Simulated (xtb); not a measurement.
xtb 6.7.1, GFN2-xTB: Ge(H)(Cl)(Vi)2 (C=[CH][GeH]([Cl])[CH]=C), 13 atoms. The geometry is a generated start, not checked to be a minimum at this level.

| Item | Value |
|---|---|
| run flags | --grad |
| method | GFN2-xTB |
| --acc | 1 (default) |
| --etemp (K) | 300 (default) |
| basis functions | 43 |
| valence electrons | 34 |

```xyz
13

Ge     0.0492     0.4548    -0.8488
Cl    -0.2237     2.5574    -0.9162
C     -1.7082    -0.3721    -0.5141
C     -2.3907    -0.1884     0.6036
C      1.3648     0.0902     0.5678
C      2.5651    -0.4166     0.3484
H      0.5948     0.0351    -2.2095
H     -2.1127    -1.0106    -1.2871
H     -2.0153     0.4449     1.3940
H     -3.3503    -0.6488     0.7831
H      1.0628     0.3308     1.5796
H      3.2674    -0.6086     1.1464
H      2.8968    -0.6681    -0.6472
```

One run each on 1 thread. Values of broydamp tried: 0.02, 0.05, 0.1, 0.2, 0.4 (default), 0.6, 0.8, 1.

Problem. How does the count of SCC iterations change with broydamp, and where is it least?

Solution. Fewest SCC iterations, within one of each other: 0.2 with 16, 0.4 (default) with 15, 0.6 with 16, 0.8 with 16. The count rises to 23 at 0.02. All converge to one solution.

```json
[
 {"broydamp": "0.02", "SCC iterations": "23", "end": "same solution"},
 {"broydamp": "0.05", "SCC iterations": "21", "end": "same solution"},
 {"broydamp": "0.1", "SCC iterations": "19", "end": "same solution"},
 {"broydamp": "0.2", "SCC iterations": "16", "end": "same solution"},
 {"broydamp": "0.4 (default)", "SCC iterations": "15", "end": "same solution"},
 {"broydamp": "0.6", "SCC iterations": "16", "end": "same solution"},
 {"broydamp": "0.8", "SCC iterations": "16", "end": "same solution"},
 {"broydamp": "1", "SCC iterations": "20", "end": "same solution"}
]
```
